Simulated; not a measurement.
(GaSb)1/(InAs)17 zinc blende (111) superlattice on GaSb

A (111) superlattice of 1 double layers of GaSb and 17 of InAs (both in the zinc blende type), in-plane lattice that of GaSb; the cell holds Ga1Sb1In17As17.

Method: PBE (plane waves to 420 eV, PAW). Scalar-relativistic, without spin–orbit coupling; with elements this heavy it can move edges by tenths of an eV. Its k-point mesh 9×9×1, Fermi–Dirac width 0.01 eV.

- period: 64.22 Å
- in-plane lattice vector: 4.395 Å
- strain of bulk InAs held on this lattice, in plane and along the normal: +0.46 %, then -0.29 %
- PBE gap of the superlattice over the mesh and listed points off it: 0.08 eV, an upper bound for this level. The highest filled state lies at the first mesh point off Γ, so a finer mesh may shrink or close the gap. PBE also wrongly closes the gap of bulk InAs, so this is no estimate of the real superlattice's gap

```
CELL_PARAMETERS angstrom
      4.39486     0.00000     0.00000
     -2.19743     3.80606     0.00000
      0.00000     0.00000    64.21656
ATOMIC_POSITIONS crystal
  Ga 0.00000 0.00000 0.99699
  Sb 0.00000 0.00000 0.03897
  In 0.33333 0.66667 0.05682
  As 0.33333 0.66667 0.09829
  In 0.66667 0.33333 0.11204
  As 0.66667 0.33333 0.15373
  In 0.00000 0.00000 0.16754
  As 0.00000 0.00000 0.20922
  In 0.33333 0.66667 0.22299
  As 0.33333 0.66667 0.26467
  In 0.66667 0.33333 0.27843
  As 0.66667 0.33333 0.32012
  In 0.00000 0.00000 0.33388
  As 0.00000 0.00000 0.37557
  In 0.33333 0.66667 0.38933
  As 0.33333 0.66667 0.43104
  In 0.66667 0.33333 0.44479
  As 0.66667 0.33333 0.48651
  In 0.00000 0.00000 0.50026
  As 0.00000 0.00000 0.54199
  In 0.33333 0.66667 0.55574
  As 0.33333 0.66667 0.59747
  In 0.66667 0.33333 0.61122
  As 0.66667 0.33333 0.65296
  In 0.00000 0.00000 0.66671
  As 0.00000 0.00000 0.70845
  In 0.33333 0.66667 0.72219
  As 0.33333 0.66667 0.76394
  In 0.66667 0.33333 0.77767
  As 0.66667 0.33333 0.81941
  In 0.00000 0.00000 0.83313
  As 0.00000 0.00000 0.87488
  In 0.33333 0.66667 0.88858
  As 0.33333 0.66667 0.93030
  In 0.66667 0.33333 0.94404
  As 0.66667 0.33333 0.98599
```
